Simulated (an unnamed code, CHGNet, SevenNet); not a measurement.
LaC2 (I4/mmm, No. 139): properties by level of theory

```json
[
 {"level (code)": "CHGNet 0.3.0", "lattice parameter a (Å)": "3.938", "lattice parameter c (Å)": "6.579"},
 {"level (code)": "SevenNet-l3i5", "lattice parameter a (Å)": "3.949", "lattice parameter c (Å)": "6.578"},
 {"level (code)": "PBE (unnamed code)", "lattice parameter a (Å)": "3.952", "lattice parameter c (Å)": "6.575"},
 {"level (code)": "PBEsol (unnamed code)", "lattice parameter a (Å)": "3.891", "lattice parameter c (Å)": "6.529"},
 {"level (code)": "r²SCAN+rVV10 (unnamed code)", "lattice parameter a (Å)": "3.936", "lattice parameter c (Å)": "6.564"}
]
```

The unnamed code's density-functional and Hartree–Fock values are scalar-relativistic unless marked +SOC, with PAW data made under PBE.

Static lattice: no zero-point or thermal effects.

The unnamed code is a first-principles code.
